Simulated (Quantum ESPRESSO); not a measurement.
Convergence series on a sheet of TiSe2 (3 atoms in the cell)

```
CELL_PARAMETERS angstrom
      3.54334     0.00000     0.00000
     -1.77167     3.06862     0.00000
      0.00000     0.00000    16.94002
ATOMIC_POSITIONS crystal
  Ti 0.00000 0.00000 0.50000
  Se 0.33333 0.66667 0.58678
  Se 0.66667 0.33333 0.41322
```

Method of the run: PBE, PseudoDojo standard norm-conserving (PBE) pseudopotentials (plane waves; Quantum ESPRESSO).

The starting cell was generated: these elements placed on a structure prototype, without a prior relaxation; it need not be a known phase or ordering of this composition. Its lattice was rescaled in the plane by a random factor within 2.5 % of one. Spin polarisation is off, so a magnetic state, if there is one, cannot be reached.

Held fixed: occupations = smearing; smearing = gauss; degauss = 0.0099958 Ry; potentials = {Ti: Ti.upf, Se: Se.upf}; K_POINTS = automatic 6 6 1 0 0 0; conv_thr = 1e-10 Ry; mixing_beta = 0.4.

ΔF is the free energy per atom less that of the last row (180 Ry).

The series runs over ecutwfc = 36 Ry; 45 Ry; 54 Ry; 63 Ry; 72 Ry; 81 Ry; 90 Ry; 103 Ry; 117 Ry; 135 Ry; 158 Ry; 180 Ry.

From which setting on does the energy stay within 10 meV/atom of the last one?

From ecutwfc = 81 Ry on; the one before it is off by 30 meV/atom.

From which setting on does the largest force stay within 0.01 eV/Å of the last one?

From ecutwfc = 63 Ry on; the one before it is off by 0.027 eV/Å. The value it settles on is 0.892 eV/Å at this level of theory and with the other settings as held.

| ecutwfc | ΔF (meV/atom) | largest force (eV/Å) | plane waves | iterations |
|---|---|---|---|---|
| 36 Ry | 68731.7 | 0.248 | 4563 | 16 |
| 45 Ry | 19258.7 | 0.663 | 6399 | 13 |
| 54 Ry | 3711.2 | 0.864 | 8352 | 12 |
| 63 Ry | 453.0 | 0.890 | 10587 | 12 |
| 72 Ry | 30.4 | 0.892 | 12891 | 13 |
| 81 Ry | 1.53 | 0.892 | 15427 | 13 |
| 90 Ry | 0.90 | 0.892 | 17962 | 13 |
| 103 Ry | 0.69 | 0.892 | 21955 | 12 |
| 117 Ry | 0.47 | 0.892 | 26622 | 13 |
| 135 Ry | 0.36 | 0.892 | 33047 | 13 |
| 158 Ry | 0.23 | 0.892 | 41823 | 13 |
| 180 Ry | 0.00 | 0.892 | 50760 | 13 |
